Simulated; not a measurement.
Levels about the gap of amorphous Si$_{24}$O$_{51}$Sc$_{2}$ (77 atoms in a cell of 1152 Å³, 2.28 g/cm³; zone centre alone, so wide bands show as single levels with stretches between that a denser mesh fills), at the geometry that PBE relaxed, where it gives -2.0 GPa on a denser mesh. The participation number counts the atoms over which a state spreads; weights are charges in smoothed Voronoi cells. The levels come from a single point, so bond lengths are those of that geometry. Method of the levels: PBE, scalar-relativistic without spin-orbit coupling. Sampling: the zone centre alone; Fermi-Dirac width 0.02 eV; no spin polarisation. At PBE the levels at both edges of the gap are localised: the highest filled ones on O atoms, the lowest empty ones mostly on the Sc atoms.

The cell was made by melting and quenching with the CHGNet potential and then relaxed with DFT. O atoms were pushed apart under 1.9 Å during the dynamics, to hinder bonds among them. The hot cell started wider than the set density and was brought back towards it in steps. It is the lowest in DFT energy of 2 quenches. It is a model cell: composition and starting density were chosen by hand, and all elements were melted together. No dispersion term was used. Its density started from a set value of 2.28 and ended at 2.28 g/cm³. The quench (nominally 480 K/ps over its main leg) was far faster than any real one, so the model tends to hold more defects than a real film. Values belong to this one cell and scatter from quench to quench. The volume was held where the preparation left it and the shape relaxed, at a PBE pressure of -2.0 GPa (tension). Stress components on the final sampling reach 2.0 GPa.

```csv
"E - E(highest filled), eV",filling,participation number,largest on,weight O,weight Sc,weight Si
-0.93,filled,13.3,"O, 2 neighbours",0.96,0.00,0.04
-0.82,filled,10.9,"O, 2 neighbours",0.96,0.01,0.03
-0.71,filled,4.7,"O, 2 neighbours",0.95,0.02,0.03
-0.68,filled,7.4,"O, 2 neighbours",0.95,0.00,0.05
-0.51,filled,5.6,"O, 2 neighbours",0.95,0.00,0.05
-0.12,filled,6.9,"O, 2 neighbours",0.95,0.00,0.05
0.00,filled,5.4,"O, 2 neighbours",0.95,0.00,0.05
3.12,empty,1.6,"Sc, 6 neighbours",0.16,0.82,0.02
3.37,empty,1.9,"Sc, 6 neighbours",0.24,0.72,0.04
3.42,empty,3.3,"Sc, 6 neighbours",0.21,0.76,0.03
4.02,empty,2.4,"Sc, 6 neighbours",0.19,0.79,0.02
4.11,empty,11.4,"Sc, 5 neighbours",0.46,0.40,0.14
4.20,empty,5.2,"Sc, 6 neighbours",0.30,0.61,0.09
4.45,empty,2.6,"Sc, 5 neighbours",0.24,0.70,0.06
```

Most localised among these is the empty level at +3.12 eV, on a Sc atom, which has 5 O neighbours and the other Sc atom nearby, counted as the sixth (O 1.96 Å, O 1.98 Å, O 2.10 Å, O 2.41 Å, O 2.53 Å, Sc 3.19 Å).
